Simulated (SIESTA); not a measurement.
## Short convergence ladders for MnO (R3m, 4 atoms in the cell)

```xyz
4
Lattice="4.4178 2.2089 2.2089 2.2089 4.4178 2.2089 2.2089 2.2089 4.4178" Properties=species:S:1:pos:R:3 pbc="T T T"
Mn     0.0289     0.0289     0.0289
Mn     4.4178     4.4178     4.4178
O      2.2089     2.2089     2.2089
O      6.6267     6.6267     6.6267
```
Moments meant for the start (each program seeds them in its own way; μB, in the order of the atoms Mn Mn O O): 5.0 -5.0 0.0 0.0.

Base method: GGA PBE+U, numerical atomic orbitals DZP, PseudoDojo PBE standard norm-conserving potentials (rewritten from UPF to PSML) in SIESTA.

Base settings: XC.functional = GGA; XC.authors = PBE; potentials = PseudoDojo PBE standard; PAO.BasisSize = DZP; PAO.EnergyShift = 0.01 Ry; MeshCutoff = 350 Ry; kgrid.MonkhorstPack = 3 3 3; OccupationFunction = FD; ElectronicTemperature = 0.01 eV; Spin = polarized.

Core times come from one kind of shared machine, to one figure; runs under 30 s give none.

**The cutoff for other potential files**

Level: DFT, GGA PBE+U, numerical atomic orbitals DZP, PseudoDojo PBE stringent norm-conserving potentials (rewritten from UPF to PSML).

In this ladder: pseudopotentials = PseudoDojo PBE stringent.

The k-mesh stays at the base's, so the ladder's end is converged at best in this setting alone.

Only quantities that move along the ladder and can be compared are tabulated; the gap is left out on so coarse a k-mesh.

```tsv
MeshCutoff	free energy less the last step's (meV/atom)	pressure (GPa)	core time / last (rough)
158 Ry (170 Ry used)	-16.18	8.59	0.3
193 Ry (245 Ry used)	-3.74	8.29	–
245 Ry (266 Ry used)	-2.69	8.30	0.3
350 Ry (382 Ry used)	-0.38	8.15	0.4
525 Ry (551 Ry used)	-0.03	8.05	0.9
700 Ry (860 Ry used)	0.00	8.12	1
```

Coarsest MeshCutoff that holds the pressure within 0.2 GPa of the last step, with all finer ones: 193 Ry (245 Ry used); the step before is off by 0.47 GPa.

Coarsest MeshCutoff that holds the free energy within 5 meV/atom of the last step, with all finer ones: 193 Ry (245 Ry used); the step before is off by 16 meV/atom.

**The setting basis size**

Level: DFT, GGA PBE+U, numerical atomic orbitals TZP, PseudoDojo PBE standard norm-conserving potentials (rewritten from UPF to PSML).

Moved along: PAO.BasisSize.

The second cell is the first with its lattice scaled by 0.98.

The mesh stays at the base's, so the ladder's end is converged at best in this setting alone.

The sets are ordered by size and need not be nested.

Only quantities that move along the ladder and can be compared are tabulated; the gap is left out on so coarse a mesh.

```csv
basis (functions),energy of the compressed cell less the first (meV/atom),pressure (GPa),largest difference of a force vector from the last step's (eV/Å),core time / last (rough)
SZ (28),-26.21,-11.68,0.026,0.2
SZP (44),51.19,6.45,0.027,0.4
DZ (48),-18.52,-11.35,0.050,0.3
DZP (64),56.13,8.14,0.061,0.4
TZP (84),50.58,7.10,0.000,1
```

Coarsest basis (functions) that holds the energy of the compressed cell less the first within 2 meV/atom: not settled: the last two steps still differ by 5.5 meV/atom, over half the tolerance, so the ladder does not show it.

Coarsest basis (functions) that holds the pressure within 0.5 GPa: not settled: the last two steps still differ by 1.0 GPa, over half the tolerance, so the ladder does not show it.

Coarsest basis (functions) that holds the forces within 0.02 eV/Å: not settled: the last two steps still differ by 0.061 eV/Å, over half the tolerance, so the ladder does not show it.

On the base run: the starting cell has typed, rounded lattice constants, without a prior relaxation at this level. Its lattice was rescaled by up to half a per cent. One atom was moved a little off its site on purpose. The magnetic order is the one reached from the typed start; others were not searched systematically. With U or open f shells several self-consistent states can exist. Values carry the incompleteness of an atom-centred basis. In the base run, with a pressure of about 8 GPa the cell is away from its equilibrium volume at this level.

Left out of this page: 1 run of the series failed or unconverged.
